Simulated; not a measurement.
A short convergence ladder for BaCuSb (P6_3/mmc, 6 atoms in the cell)

```xyz
6
Lattice="4.5771 0.0000 0.0000 -2.2886 3.9639 0.0000 0.0000 0.0000 9.5818" Properties=species:S:1:pos:R:3 pbc="T T T"
Ba     0.0000     0.0000     4.7909
Ba     0.0000     0.0000     0.0000
Cu     2.2886     1.3213     7.1863
Cu     0.0000     2.6426     2.3954
Sb     0.0000     2.6426     7.1863
Sb     2.2886     1.3213     2.3954
```

Base method: LDA (PW92), default PAW files made with PBE (plane waves).

Base settings: basis.ecutwfc = 420 eV; kpoints.mp_grid.grid = 8 8 4; hamiltonian.xc = lda; hamiltonian.pseudopotentials = {kind: paw} (the program's default PAW files); scf.occupations.method = gaussian; scf.occupations.width = 0.1 eV.

Core times come from one kind of shared machine, to one figure; runs under 30 s give none.

**Zone-centre phonons against the cutoff**

In this ladder: phonons.method = dfpt.

The mesh stays at the base's, so the ladder's end is converged at best in this setting alone.

Frequencies are those of the unrelaxed cell, without the LO-TO term of polar crystals.

Only quantities that move along the ladder and can be compared are tabulated.

| basis.ecutwfc | highest zone-centre frequency (cm⁻¹) | lowest optical frequency (cm⁻¹) | core time / last (rough) |
|---|---|---|---|
| 210 eV | 163.5 | 8.0 | 0.1 |
| 295 eV | 157.5 | 58.5 | 0.2 |
| 355 eV | 156.0 | 56.7 | 0.3 |
| 420 eV | 155.5 | 56.7 | 0.8 |
| 505 eV | 155.5 | 56.7 | 1 |

Coarsest basis.ecutwfc that holds the highest zone-centre frequency within 5 cm⁻¹ of the last step, with all finer ones: 295 eV, at about 0.2 of the last step's time; the step before is off by 8.1 cm⁻¹.

Coarsest basis.ecutwfc that holds the lowest optical frequency within 2 cm⁻¹ of the last step, with all finer ones: 295 eV, at about 0.2 of the last step's time; the step before is off by 49 cm⁻¹.

On the base run: the starting cell comes from a database of computed structures (which also holds hypothetical and non-ambient phases and stackings), without a prior relaxation at this level. Its lattice was rescaled by up to half a per cent. Spin polarisation is off. In the base run, with a pressure of about -3 GPa the cell is away from its equilibrium volume at this level. The run gives no clean gap (levels at the Fermi energy touch, overlap or are partly filled at this smearing), which alone does not show that the compound is a metal.

Keys are those of the program.
